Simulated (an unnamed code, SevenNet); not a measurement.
For InSe (P6₃/mmc, No. 194, 8 atoms in the cell; start mp-20485; the layered β phase), the machine-learned potential SevenNet-l3i5 (trained on PBE and PBE+U data) gives:

| Quantity | Result |
|---|---|
| lattice parameter a | 4.092 Å |
| lattice parameter c | 19.583 Å |

What does LDA in the unnamed code (PAW) give for the same quantities?


- lattice constant a: 3.967 Å (falls by 3.1 %)
- lattice parameter c: 16.457 Å (falls by 16 %)

Changes are worked out from the printed values.

Unless a cell is named, each level is at its own relaxed cell (SevenNet-l3i5 35.50, LDA 28.03 Å³/atom).

Caveats: both levels keep the same layered structure, but SevenNet-l3i5 leaves a much wider gap between the layers. The PBE data it learnt from lack van der Waals attraction, but the potential's own error may add to the gap, so its c shouldn't be read as PBE's; the relaxation could not lower the start's symmetry, so the cell can be a saddle point above a distorted one (SevenNet-l3i5, LDA). The unnamed code's density-functional and Hartree–Fock values are scalar-relativistic unless marked +SOC, with PAW data made under PBE.

A start named mp-… is a Materials Project structure, which need not be a measured phase.

The unnamed code is a quantum-chemistry and plane-wave program.
